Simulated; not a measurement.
A structure of ZrN(111), Zr-ended-slab on WSe2 (a run towards one local minimum of the spacing) (WSe2 trigonal-prismatic (1H); layers strained to one cell) off equilibrium:

```xyz
10
Lattice="3.2855 0.0000 0.0000 -1.6427 2.8453 0.0000 0.0000 0.0000 31.6930" Properties=species:S:1:pos:R:3 pbc="T T T"
Se     1.6427     0.9484     9.0000
W      0.0000     1.8969    10.6800
Se     1.6427     0.9484    12.3600
Zr     0.0000     0.0000    14.7600
N      0.0000     1.8969    16.0821
Zr     1.6427     0.9484    17.4043
N      0.0000     0.0000    18.7264
Zr     0.0000     1.8969    20.0485
N      1.6427     0.9484    21.3707
Zr     0.0000     0.0000    22.6928
```

The numbers are results of PBE+D3(BJ) (plane waves to 420 eV, PAW), not measurements. Spin–orbit coupling is left out. Its k-point mesh 15×15×1, Fermi–Dirac width 0.05 eV. A dipole correction is on.

### Question
What forces act on the atoms (eV/Å, in the order given)?

### Answer
```tsv
atom	Fx	Fy	Fz
Se1	0.000	0.000	-0.061
W2	0.000	0.000	-1.386
Se3	0.000	0.000	1.507
Zr4	0.000	0.000	1.245
N5	0.000	0.000	-0.039
Zr6	0.000	0.000	-1.354
N7	0.000	0.000	-0.007
Zr8	0.000	0.000	1.177
N9	0.000	0.000	0.118
Zr10	0.000	0.000	-1.198
```
